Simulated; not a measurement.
**A constructed model of the (111)B surface of zinc-blende CdTe (in the relaxation 1 Te–Te bonds formed; 1 Cd–Te bonds broke), Te-terminated, 2x2 Te adatom started at T4, which moved 1.5 Å off that site to bond to a surface Te (bottom of the slab: 2 H on 4 bottom sites)**

Level of theory: PBE (plane waves to 420 eV, PAW).

Set-up: 35 atoms, 16.2 Å thick at the start with caps and adatoms; mesh 3x3x1; 0.025 eV smearing; dipole correction on; 8 atoms held, the rest relaxed; held to the start's symmetry, so lower structures may exist; no spin (no spin-polarised run to compare, though such a face may carry moments), no spin-orbit, no U. The slab shows no gap over 0.04 eV on its mesh. In PBE it is, or lies within 0.01 eV a 1x1 cell of, the lowest of the 3 structures of its composition computed so far; subsurface sites and larger cells were not tried.

```
Item                                                   Value
-----------------------------  -----------------------------
work function of the top face                        5.46 eV
energy released by relaxation                        2.12 eV
cost                           very roughly 100 core-minutes
```
